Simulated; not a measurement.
**BAsO4, pressure series**

Base system: BAsO4 (space group I-4, No. 82; a = 4.5107 Å, c = 6.7987 Å).

Cell and atoms are relaxed at each pressure.

Levels (PAW): PBEsol (420 eV, without spin-orbit coupling); HSE06 (420 eV, scalar-relativistic without spin-orbit coupling).

Band gaps by level, all at the geometries relaxed with PBEsol:

```csv
case,PBEsol,HSE06
base,4.59 eV,6.65 eV
pressure −1 GPa,4.57 eV,6.62 eV
pressure 0.3 GPa,4.60 eV,6.66 eV
pressure 0.7 GPa,4.61 eV,6.67 eV
pressure 1.5 GPa,4.63 eV,6.69 eV
pressure 3 GPa,4.65 eV,6.73 eV
pressure 7.5 GPa,4.69 eV,6.83 eV
pressure 10 GPa,4.68 eV,6.82 eV
```

Single points use the geometry relaxed with PBEsol. HSE06 gaps are upper bounds (no full band path). Load acts through the strain it causes; cell and atoms are relaxed under it. Stability against distortions was not tested. Competing high-pressure phases were not computed.
